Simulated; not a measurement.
The parent structure is NaI in the rock salt structure (space group Fm-3m, No. 225; a = 6.529 Å). Axes: x, y, z lie along the cube axes.

Method: DFT with PBE, PAW potentials and a 420 eV plane-wave cutoff, scalar-relativistic without spin-orbit coupling.

Base values:

- Electron mass: 0.27 mₑ (at Γ)
- Valence-band top at Γ: 0.00, 0.00, 0.00 eV
- Valley order: Γ 3.58 eV; X along ⟨100⟩ 4.48 eV

Now apply this change: the cell is stretched by 1.76 % along z with no lateral relaxation; the atoms relax in the strained cell.

Question: Predict the new electron mass, valence-band top at Γ, stress and valley order.

Answer: The electron mass remains 0.27 mₑ (at Γ); the valence-band top at Γ (three highest levels, from the VBM) goes from 0.00, 0.00, 0.00 eV to 0.00, -0.02, -0.02 eV; the stress (xx, yy, zz, yz, xz, xy; compression positive) comes out as (-0.13, -0.13, -0.46, 0.00, 0.00, 0.00) GPa; the valley order (the lowest conduction-band minima on the path, energy above the VBM, named in the base's zone) becomes Γ 3.52 eV; X along [100] 4.45 eV; X along [001] 4.46 eV (base: Γ 3.58 eV; X along ⟨100⟩ 4.48 eV).

With I present, leaving out spin-orbit coupling can change the band edges. The levels and masses belong to the bands next to the band gap. Masses are band curvatures over ±0.01 Å⁻¹ around the edge. Whether these cells are dynamically stable was not tested.
